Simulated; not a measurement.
Consider KBr in the rock salt structure (space group Fm-3m, No. 225; a = 6.705 Å). Axes: x, y, z lie along the cube axes.

Calculations: PBE (PAW; 420 eV plane waves; spin-orbit coupling left out).

Strains are applied to the cell and any free atomic positions relax; under biaxial strain the out-of-plane vector relaxes too.

One change was made to it. Results:

The volume per atom drops by 1.00 Å³ (37.69 Å³ → 36.69 Å³); the electron mass becomes 0.38 mₑ (at Γ) (base: 0.39 mₑ (at Γ)); the valence-band top at Γ (three highest levels, from the VBM) becomes 0.00, 0.00, -0.11 eV (base: 0.00, 0.00, 0.00 eV).

Problem. Name the change that was made.
A. biaxial strain +2.08 %, plane normal [111], relaxed out of plane
B. biaxial strain +0.42 %, plane normal [111], relaxed out of plane
C. biaxial strain −2.50 %, plane normal [111], relaxed out of plane
D. biaxial strain −0.42 %, plane normal [111], relaxed out of plane
E. biaxial strain −1.25 %, plane normal [111], relaxed out of plane

Solution. C, biaxial strain −2.50 %, plane normal [111], relaxed out of plane. For comparison, the electron mass in the other runs: biaxial strain −1.25 %, plane normal [111], relaxed out of plane gives 0.39 mₑ (at Γ); biaxial strain +0.42 %, plane normal [111], relaxed out of plane gives 0.39 mₑ (at Γ); biaxial strain +2.08 %, plane normal [111], relaxed out of plane gives 0.39 mₑ (at Γ); biaxial strain −0.42 %, plane normal [111], relaxed out of plane gives 0.39 mₑ (at Γ).

The levels and masses belong to the bands next to the band gap. Masses are band curvatures over ±0.01 Å⁻¹ around the edge. No phonon test of stability was made.
